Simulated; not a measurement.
# KTaO3, response to strain

The reference is KTaO3 in the cubic perovskite structure (space group Pm-3m, No. 221).

```xyz
5
Lattice="3.9853 0.0000 0.0000 0.0000 3.9853 0.0000 0.0000 0.0000 3.9853" Properties=species:S:1:pos:R:3 pbc="T T T"
K      0.0000     0.0000     0.0000
Ta     1.9926     1.9926     1.9926
O      1.9926     0.0000     1.9926
O      0.0000     1.9926     1.9926
O      1.9926     1.9926     0.0000
```

Cartesian axes are those of the cell as printed.

Strains are applied to the cell and any free atomic positions relax; under biaxial strain the out-of-plane vector relaxes too.

Method: PBEsol, no SOC.

```csv
"biaxial strain, plane normal [001], relaxed out of plane (%)",out-of-plane strain (%)
-3,1.11
-2.4,0.87
-1.2,0.42
-0.6,?
0,0.00
```

Q: Fit ε⊥ = −νε + γε² (strains in %) to the rows shown and predict the withheld row.

A: Least squares on the printed values gives ν = 0.34 (the biaxial Poisson response) and γ = 0.011 (largest residual 0.00 %); this predicts 0.21 %, and the run gives 0.21 %, in agreement.

The strained five-atom cells all stay in the non-polar space group P4/mmm, where symmetry fixes every atom, so neither polar displacements nor octahedral tilts could set in. Compressive strain favours a polar distortion in KTaO3, which would change the out-of-plane strain. Whether these cells are dynamically stable was not tested.
